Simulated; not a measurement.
Start from Lu in the hcp (Mg type) structure (space group P6_3/mmc, No. 194; a = 3.506 Å, c = 5.482 Å; relaxed with 0.1 eV smearing). Axes: x lies along a and z along c of the hexagonal cell.

Calculations: unnamed code, PBE, PAW, cutoff 420 eV, no spin-orbit coupling.

For the base:

The shortest interatomic distance comes out as 6.439 bohr.

Now apply this change: the cell is stretched by 3.00 % along x with no lateral relaxation, atoms relaxed at fixed cell.

Problem. What happens to the stress?

Solution. The stress (xx, yy, zz, yz, xz, xy; compression positive) comes out as (-2.4, -0.8, -0.6, 0.0, 0.0, 0.0) GPa.

Problem. What does the calculation give for the energy relative to the base after the change?

Solution. The energy goes up by 6.9 meV/atom.

Problem. Estimate the effect on the largest internal atomic displacement.

Solution. The largest internal atomic displacement amounts to 0.014 Å.

Problem. What does the calculation give for the shortest interatomic distance after the change?

Solution. The shortest interatomic distance rises by 0.032 bohr, from 6.439 bohr to 6.471 bohr.

The cells carry an imposed strain or load. No phonon test of stability was made.
